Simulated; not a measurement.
**What electrons 1.0×10^22 cm⁻³ does to ZnS**

Base system: ZnS (space group R3m, No. 160; a = 3.7838 Å, c = 27.8997 Å (hexagonal axes)).

Modification: 1.15 electrons added to each cell, a density of 1.0×10^22 cm⁻³, with a uniform compensating background at fixed cell and a 300 K Fermi–Dirac width.

All numbers come from PBEsol, PAW, 420 eV (scalar-relativistic without spin-orbit coupling). k-mesh 14×14×14 (Γ-centred); smearing 0.0259 eV (Fermi–Dirac).

- Gap between the host's bands: 1.98 eV (base 2.13 eV)
- Gap character: direct at Γ (base direct at Γ)
- Valley order (the lowest conduction-band minima on the path, energy above the VBM, named in the base's zone): Γ 1.98 eV; L (0, 0, 1/2) 2.99 eV; F (1/2, 0, 1/2) 3.02 eV (base Γ 2.13 eV; L (0, 0, 1/2) 3.18 eV; F (1/2, 0, 1/2) 3.20 eV)
- Largest internal atomic displacement: 0.018 Å
- Fermi level relative to the doped band's edge (positive inside the band; to 0.05 eV): +1.65 eV

Final structure:

```xyz
6
Lattice="1.8919 1.0923 9.2999 -1.8919 1.0923 9.2999 0.0000 -2.1846 9.2999" Properties=species:S:1:pos:R:3 pbc="T T T"
Zn     0.0000     0.0000     0.0043
Zn     0.0000     0.0000    21.6828
Zn     0.0000     0.0000    15.5005
S      0.0000     0.0000    25.5945
S      0.0000     0.0000    13.1751
S      0.0000     0.0000    19.3666
```
Cell charge -1.15308.

Carriers are added with a uniform compensating background; total energy and stress of such cells depend on the potential's zero and are not compared; many-body gap narrowing is missing at this level. No phonon test of stability was made. This is not the structure that ZnS has at room temperature and ambient pressure.
